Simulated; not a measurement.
**BN (model structure, started from the HgO type, P6/mmm, No. 191, 6 atoms in the cell): cohesive energy by level of theory**

No measured value is used here.

```tsv
level (code)	value (eV/atom)	cell (Å³/atom)
LDA	___	15.10
PBE	___	23.46
PBEsol	6.45	21.62
PBE-D3(BJ)	6.30	15.81
r²SCAN	5.99	17.14
r²SCAN+rVV10	6.05	15.53
```

**Question.** Complete the blanks.

**Answer.** 
- LDA, value (eV/atom): 6.99
- PBE, value (eV/atom): 6.21

Free atoms are spin-polarised, in the lowest state found; at levels without +SOC their spin–orbit coupling is left out.  Each level is taken at its own relaxed cell, which holds straight, widely spaced B–N chains along c. The PBE-D3(BJ) run warned that a distance lies near a switch of the dispersion term, which can move its cell. Cutoffs differ between the levels. The program's density-functional and Hartree–Fock values are scalar-relativistic unless marked +SOC, with PAW data made under PBE.

A model structure was made by putting elements into a prototype or built by hand; it is no filed structure, need not be a known phase, and can be a saddle point held by its symmetry.
